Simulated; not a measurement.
Surface energy of the (111) surface of fcc Rh in its 1x1 cell, outermost plane spacing 2.21 Å in the ideal cut, worked from total energies, which count from the potentials' own zero.

All values below come from PBE (plane waves to 420 eV, PAW).

Model: 4-atom slab, 6.6 Å thick at the start (thin: gaps and levels are the slab's own), 16x16x1 mesh, Fermi-Dirac 0.1 eV, dipole correction, all atoms relaxed; held to the start's symmetry, so lower structures may exist; no spin, no spin-orbit, no U.

```tsv
quantity	value
slab, Rh4	-25609.9087 eV
bulk cell, Rh, on the slab's in-plane mesh	-6402.8889 eV
area of one face	6.352 Å²
```

**Question.** What surface energy follows, as the mean over the slab's two faces?

**Answer.** the slab holds N = 4 bulk cells, so E(slab) − N·E(bulk) = 1.647 eV. Divided by 2A = 12.70 Å² this is 129.7 meV/Å², and with 1 eV/Å² = 16.02 J/m², γ = 2.08 J/m².
